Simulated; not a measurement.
LiF: energy against strain

LiF (rock salt, Fm-3m, 8.415 Å³/atom at rest, cube axes along x, y and z) under a strain ε along a cube axis (axis z), the other axes held. PBE in a plane-wave DFT program (PAW, default set), 420 eV, 14×14×14 Γ-centred mesh, Fermi-Dirac smearing 0.05 eV; ions are relaxed within the symmetry of each cell.

Here s stands for strain and y for E less E0.

```
strain (%)  E less E0 (meV/atom)
----------  --------------------
-1.50                       0.68
-1.00                       0.30
-0.50                       0.07
0.00                        0.00
0.50                        0.06
1.00                        0.27
1.50                        0.60
3.00                           ?
```

Q: Fit y against s with a parabola, and predict the withheld value at s = 3.00.

A: Least squares gives y = -0.003 - 0.0221·s + 0.2862·s². Residuals (row less fit): 0.006, -0.005, -0.010, 0.003, 0.003, 0.009, -0.008; standard error 0.009 (degrees of freedom: 4). Twice the quadratic coefficient over the volume, 2 × 0.2862 meV × 10⁴ × 0.1602 / 8.415 Å³, is the elastic constant C11 = 109 ± 1.5 GPa. At the withheld row, y = -0.003 - 0.0221 × 3.0 + 0.2862 × 3.0² = 2.506 meV/atom. The calculation gives 2.26 meV/atom, 0.246 meV/atom below the prediction (10.9 % of the range of y in the table). The row lies outside the fitted rows, so this is an extrapolation. From the scatter of the fitted rows alone, a prediction at this place has a standard error of 0.034 meV/atom, so the miss is 7.2 times that.

One order more, fitted to all 13 runs of the series, follows each within 0.01, so the miss is the next term of a smooth law. Rows are the converged runs of the series near zero and its far end; series whose fitted rows scatter by over a few per cent of the range, as at a crossing or softening among them, aren't shown in this form. Most that stay on the fit to the last digits aren't either.
